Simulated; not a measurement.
# Short convergence ladders for SiO2 (Fd-3m, 6 atoms in the cell)

```
SiO2
1.0
    0.00000     3.68087     3.68087
    3.68087     0.00000     3.68087
    3.68087     3.68087     0.00000
Si O
2 4
Cartesian
  1.84043   1.84043   1.84043
  0.00000   0.00000   0.00000
  2.76065   2.76065   0.92022
  2.76065   0.92022   2.76065
  0.92022   0.92022   0.92022
  0.92022   2.76065   2.76065
```

Base method: LDA (PW92), default PAW files made with PBE (plane waves).

Base settings: basis.ecutwfc = 420 eV; kpoints.mp_grid.grid = 6 6 6; hamiltonian.xc = lda; hamiltonian.pseudopotentials = {kind: paw} (the program's default PAW files); scf.occupations.method = fixed.

Core times come from one kind of shared machine, to one figure; runs under 30 s give none.

**Zone-centre phonons against the mesh**

In this ladder: phonons.method = dfpt; phonons.dielectric = true; phonons.rigid_motions = translations.

Frequencies are those of the unrelaxed cell, without the LO-TO term of polar crystals. Negative values stand for imaginary frequencies: this cell is ideal cubic (β-)cristobalite with straight Si–O–Si links, held by symmetry and unstable at this level, not a minimum.

Only quantities that move along the ladder and can be compared are tabulated.

| kpoints.mp_grid.grid | lowest optical frequency (cm⁻¹) | core time / last (rough) |
|---|---|---|
| 2 2 2 | -116.0 | – |
| 3 3 3 | -98.5 | 0.06 |
| 4 4 4 | -97.4 | – |
| 5 5 5 | -97.3 | 0.06 |
| 8 8 8 | -97.4 | 0.2 |
| 9 9 9 | -97.3 | 0.3 |
| 12 12 12 | -97.3 | 1 |

Coarsest kpoints.mp_grid.grid that holds the lowest optical frequency within 2 cm⁻¹ of the last step, with all finer ones: 3 3 3, at about 0.06 of the last step's time; the step before is off by 19 cm⁻¹.

**The dielectric constant against the mesh**

In this ladder: dielectric = true; dielectric.field_mesh = kpoints.

Only quantities that move along the ladder and can be compared are tabulated.

| kpoints.mp_grid.grid | mean ε∞ | core time / last (rough) |
|---|---|---|
| 2 2 2 | 2.054 | – |
| 3 3 3 | 2.082 | – |
| 4 4 4 | 2.087 | – |
| 5 5 5 | 2.088 | – |
| 6 6 6 | 2.088 | – |
| 8 8 8 | 2.088 | 0.2 |
| 9 9 9 | 2.088 | 0.3 |
| 12 12 12 | 2.088 | 0.6 |
| 14 14 14 | 2.088 | 1 |

Coarsest kpoints.mp_grid.grid that holds the mean ε∞ within 0.02 of the last step, with all finer ones: 3 3 3; the step before is off by 0.034.

On the base run: the starting cell comes from a database of computed structures (which also holds hypothetical and non-ambient phases and stackings), without a prior relaxation at this level. Its lattice was rescaled by up to half a per cent.

Left out of this page: 1 run of the series stopped by limits of time or memory.

Keys are those of the program.
